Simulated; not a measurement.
Response to strain in Os

The parent structure is Os in the hcp (Mg type) structure (space group P6_3/mmc, No. 194; a = 2.7543 Å, c = 4.3474 Å; relaxed with 0.1 eV smearing). Axes: x lies along a and z along c of the hexagonal cell.

Strains are applied to the cell and any free atomic positions relax; under biaxial strain the out-of-plane vector relaxes too; under stress the whole cell relaxes.

The values are results of plane-wave PAW DFT at the PBE level (unnamed code 420 eV), no spin-orbit coupling, not measurements.

```tsv
case	volume per atom	space group
base	14.28 Å³	P6_3/mmc (No. 194)
biaxial strain −0.43 %, plane normal [001], relaxed out of plane	14.19 Å³	P6_3/mmc (No. 194)
biaxial strain +0.43 %, plane normal [001], relaxed out of plane	14.37 Å³	P6_3/mmc (No. 194)
biaxial strain +2.97 %, plane normal [001], relaxed out of plane	[?]	P6_3/mmc (No. 194)
isotropic strain −1.52 %	13.64 Å³	P6_3/mmc (No. 194)
uniaxial strain ε_yy = +0.66 %	14.38 Å³	Cmcm (No. 63)
uniaxial stress, 3 GPa compression along x	14.24 Å³	Cmcm (No. 63)
tensor shear ε_xz = −3.95 %	14.26 Å³	C2/c (No. 15)
uniaxial stress, 1 GPa compression along x	14.27 Å³	Cmcm (No. 63)
uniaxial stress, 2 GPa compression along z	14.26 Å³	P6_3/mmc (No. 194)
```

Question: Some entries are withheld; estimate them.

Answer: 
- biaxial strain +2.97 %, plane normal [001], relaxed out of plane, volume per atom: 14.90 Å³

Stability under load was not tested beyond the relaxation. The final runs are not spin-polarised.
